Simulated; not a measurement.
A thermal frame of InP (zinc blende), cell In32P32, begun in the crystal structure, held near 2 GPa [in the run: it stayed crystalline; mean temperature 300 K (target 300 K); density 4.81 g/cm³], from MD with r2SCAN at 300 K. All values below come from r2SCAN (plane waves, PAW).

```json
{
 "plane_wave_cutoff": "500 eV",
 "k-points": "Γ only",
 "Fermi-Dirac width": "0.026 eV",
 "spin": "not polarised; no spin-orbit coupling"
}
```

A check of the k-sampling: on the last frame of the same run a denser mesh moved the r2SCAN forces by 0.015 eV/Å rms, the static pressure by -0.18 GPa and the free energy by -55 meV/atom.

```xyz
64
Lattice="11.7208 0.0000 0.0000 0.0000 11.7208 0.0000 0.0000 0.0000 11.7208" Properties=species:S:1:pos:R:3 pbc="T T T"
P      1.4440     1.5388     4.2732
P      1.5025     4.3163     1.4796
P      4.4380     1.4718     1.3758
P      4.3947     4.3508     4.5215
In     0.1589     0.0003     0.0907
In    -0.0943     3.0443     2.9864
In     3.0045    -0.0045     2.8343
In     2.9291     2.8488    -0.1248
P      1.5243     1.3038    10.1737
P      1.4285     4.3458     7.2814
P      4.4235     1.3677     7.2174
P      4.2575     4.2569    10.1713
In    -0.0261    -0.0103     5.6769
In    -0.0325     2.8755     8.8155
In     2.8894    -0.1468     8.6072
In     2.9842     2.8536     5.8076
P      1.3652     7.1946     4.2138
P      1.5016    10.1795     1.5605
P      4.3152     7.2074     1.5174
P      4.4817    10.0890     4.2797
In     0.1108     5.8335     0.0045
In    -0.1130     8.6927     2.8709
In     2.8675     5.6985     3.0168
In     2.8833     8.6394    -0.0312
P      1.4909     7.3025    10.1296
P      1.4033    10.1686     7.1728
P      4.2969     7.2918     7.3111
P      4.3445    10.1275    10.2856
In    -0.0592     5.8768     5.9107
In    -0.0521     9.0080     8.7851
In     2.8299     5.8176     8.6230
In     2.9205     8.5639     5.7289
P      7.3542     1.4399     4.3331
P      7.3679     4.3502     1.4171
P     10.3016     1.4387     1.5454
P     10.1301     4.4580     4.4949
In     5.7849    -0.1674    -0.0064
In     5.8126     2.9031     2.8933
In     8.8489     0.0261     2.9265
In     8.8631     2.9067     0.1332
P      7.3046     1.3404    10.4027
P      7.3287     4.4044     7.3962
P     10.2078     1.3795     7.3288
P     10.3267     4.3968    10.2613
In     5.8716    -0.1424     5.7683
In     5.8190     2.8275     8.8015
In     8.6258    -0.0137     8.7439
In     8.7375     2.8849     5.8160
P      7.2917     7.3291     4.3253
P      7.3141    10.2037     1.3844
P     10.2020     7.2056     1.3613
P     10.1739    10.2221     4.3248
In     5.6219     5.7724    -0.0721
In     5.8684     8.6168     2.7557
In     8.7178     5.7936     2.9740
In     8.7378     8.8142    -0.2277
P      7.2598     7.0883    10.2455
P      7.2773    10.0893     7.3051
P     10.3413     7.3612     7.2880
P     10.2464    10.3715    10.3785
In     5.8922     5.8944     5.9464
In     5.7561     8.6104     8.7778
In     8.8392     5.7929     8.8316
In     8.8126     8.7725     5.9070
```

Task: Give the forces on all atoms (eV/Å), the static pressure (no kinetic part), the Kohn-Sham gap at the supercell's Γ point.

Result: 
```csv
atom,Fx Fy Fz
P1,0.358 -0.614 0.312
P2,-0.155 -0.358 -0.570
P3,-0.327 -0.241 0.060
P4,0.774 0.440 -0.800
In5,-0.411 -0.085 0.198
In6,-0.015 0.046 -0.068
In7,0.040 -0.043 0.666
In8,-0.696 -0.464 0.873
P9,-0.298 0.475 -0.156
P10,-0.298 -0.768 -0.443
P11,0.086 -0.248 0.425
P12,0.374 1.047 -0.746
In13,0.070 0.235 0.473
In14,0.166 -0.320 -0.245
In15,0.565 -0.057 0.374
In16,-0.913 -0.198 0.463
P17,-0.121 0.307 1.239
P18,-0.079 -0.369 -0.547
P19,-0.470 -0.498 -0.515
P20,-0.816 0.359 0.146
In21,-0.041 0.187 -0.160
In22,-0.226 0.219 -0.378
In23,0.726 -0.121 -0.344
In24,-0.069 0.352 0.466
P25,-0.775 0.212 0.114
P26,0.454 0.146 -0.713
P27,0.356 -0.374 -0.341
P28,-0.237 0.112 -0.836
In29,0.674 -0.414 -0.615
In30,-0.101 -0.878 0.456
In31,0.246 -0.305 0.900
In32,-0.505 0.982 -0.568
P33,-0.735 -0.231 0.180
P34,-1.291 0.429 0.265
P35,0.642 0.212 -0.481
P36,0.653 -0.328 -0.207
In37,0.089 0.380 0.016
In38,0.453 0.364 0.188
In39,-0.917 -0.569 -0.508
In40,0.043 -0.289 -1.087
P41,-0.038 0.892 -0.694
P42,-0.115 -0.673 -0.306
P43,0.114 0.180 -0.434
P44,-0.146 -0.561 0.525
In45,0.251 0.100 -0.126
In46,0.580 -0.248 0.118
In47,0.463 -0.202 0.342
In48,-0.049 -0.034 0.881
P49,0.240 -0.156 0.901
P50,0.495 -0.212 0.515
P51,-0.341 0.495 0.049
P52,0.418 -0.445 0.311
In53,0.779 -0.472 0.470
In54,0.441 0.816 0.186
In55,0.102 0.443 -0.694
In56,-0.276 -1.000 1.033
P57,-0.166 1.118 -0.119
P58,-0.389 0.463 0.544
P59,-0.830 0.261 1.274
P60,0.153 0.249 -1.070
In61,0.126 -0.150 -0.461
In62,0.657 0.491 0.603
In63,0.368 0.299 -0.539
In64,-0.111 -0.385 -0.795
```
- static pressure (no kinetic part): 2.12 GPa
- Kohn-Sham gap at the supercell's Γ point: 1.07 eV
